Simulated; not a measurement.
Start from Al₂CdS₄ (space group I-4, No. 82; a = 5.521 Å, c = 10.154 Å). Axes: x, y, z lie along a, b, c of the conventional cell.

Level of theory: PBEsol, PAW, cutoff 420 eV, spin-orbit coupling left out.

Now apply this change: uniaxial strain ε_xx = −1.50 %, all other strain components held at zero, atoms relaxed at fixed cell.

Q: Predict the stress tensor and what it implies for the stiffness.

A: Stress of the strained cell less that of the base (GPa, compression positive):
```
   0.91    0.02    0.00
   0.02    0.40    0.00
   0.00    0.00    0.54
```

Then −Δσ_ii/ε with ε = -0.0150 gives secant stiffness values (nonlinear terms included at this strain): C11 ≈ 61 GPa, C12 ≈ 27 GPa and C13 ≈ 36 GPa.

No phonon test of stability was made.
